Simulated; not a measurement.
TlBr: response to strain

Take TlBr in the CsCl type structure (space group Pm-3m, No. 221) as the base.

```
CELL_PARAMETERS angstrom
      4.05322     0.00000     0.00000
      0.00000     4.05322     0.00000
      0.00000     0.00000     4.05322
ATOMIC_POSITIONS crystal
  Tl 0.00000 0.00000 0.00000
  Br 0.50000 0.50000 0.50000
```

Cartesian axes are those of the cell as printed.

Strains are applied to the cell and any free atomic positions relax; under biaxial strain the out-of-plane vector relaxes too.

All numbers come from plane-wave PAW DFT at the PBE level (unnamed code 420 eV), spin-orbit coupling left out.

Notes on the quantities. energy relative to the base: free energy F.

```json
[
 {"biaxial strain, plane normal [001], relaxed out of plane (%)": "-3", "energy relative to the base (meV/atom)": "7.6"},
 {"biaxial strain, plane normal [001], relaxed out of plane (%)": "-2.5", "energy relative to the base (meV/atom)": "5.3"},
 {"biaxial strain, plane normal [001], relaxed out of plane (%)": "-2", "energy relative to the base (meV/atom)": "3.3"},
 {"biaxial strain, plane normal [001], relaxed out of plane (%)": "-1.5", "energy relative to the base (meV/atom)": "1.9"},
 {"biaxial strain, plane normal [001], relaxed out of plane (%)": "-1", "energy relative to the base (meV/atom)": "?"},
 {"biaxial strain, plane normal [001], relaxed out of plane (%)": "-0.5", "energy relative to the base (meV/atom)": "0.2"},
 {"biaxial strain, plane normal [001], relaxed out of plane (%)": "0", "energy relative to the base (meV/atom)": "0.0"}
]
```

Task: Fit ΔE = Aε² + Bε³ (ε in %) to the rows shown and predict the withheld row.

Result: Least squares on the printed values gives A = 0.822 and B = -0.0080 meV/atom (largest residual 0.1 meV/atom); this predicts 0.8 meV/atom, and the run gives 0.8 meV/atom, in agreement.

Stability against distortions was not tested.
